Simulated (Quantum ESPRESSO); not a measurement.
## Sensitivity of a calculation on Pr3Sn (Pm-3m, 4 atoms in the cell) to its settings

```
Pr3Sn
1.0
    4.99000     0.00000     0.00000
    0.00000     4.99000     0.00000
    0.00000     0.00000     4.99000
Sn Pr
1 3
Direct
  0.00000   0.00000   0.00000
  0.00000   0.50000   0.50000
  0.50000   0.00000   0.50000
  0.50000   0.50000   0.00000
```
Moments meant for the start (each program seeds them in its own way; μB, in the order of the atoms Sn Pr Pr Pr): 0.0 2.0 2.0 2.0.

Base run A: LDA (PZ), SSSP 1.1.2 efficiency (PBE) pseudopotentials (Quantum ESPRESSO), self-consistent single point.

Its settings: ecutwfc = 50 Ry; ecutrho = 400 Ry; occupations = smearing; smearing = cold; degauss = 0.0147 Ry; nspin = 2; input_dft = pz; potentials = {Sn: Sn_pbe_v1.uspp.F.UPF, Pr: Pr.GGA-PBE-paw-v1.0.UPF}; K_POINTS = automatic 6 6 6 1 1 1; conv_thr = 1e-10 Ry; mixing_beta = 0.4.

The starting cell comes from a database of published, mostly measured structures (it also holds non-ambient and calculated ones), without a prior relaxation at this level. The magnetic order is the one reached from the typed start; others were not searched systematically. With U or open f shells several self-consistent states can exist. The f electrons are in the valence without U or exact exchange, which can misplace them near the Fermi level. Spin-orbit terms, which matter for f shells, are left out. In the base run, with a pressure of about -9 GPa the cell is away from its equilibrium volume at this level.

ΔF is the free energy per atom less that of run A. 

Runs:
- B: smaller starting moments, parallel as in A (0 0.5 0.5 0.5 μB)
- C: lattice scaled by 1.015; ecutwfc: 50 Ry → 30 Ry; ecutrho: 400 Ry → 240 Ry

| run | ΔF (meV/atom) | pressure (GPa) | size of the net moment (μB/atom) |
|---|---|---|---|
| A | 0.00 | -8.88 | 1.96 |
| B | 319.5 | -11.13 | 0.00 |
| C | 95.8 | -9.74 | 2.00 |

Run B against A: The free energy goes up by 319 meV/atom, the pressure goes from -8.88 to -11.13 GPa and the size of the net moment goes from 1.96 to 0.00 μB/atom.

Run C against A: The free energy rises by 95.8 meV/atom, the pressure goes from -8.88 to -9.74 GPa and the size of the net moment goes from 1.96 to 2.00 μB/atom.

Run B lost its net moment and nearly all of its site moments, but isn't strictly non-magnetic: spin density of both signs remains and cancels (absolute magnetization 0.83 μB per cell). It is a higher self-consistent state than that of run A, reached from smaller starting moments at otherwise equal settings.
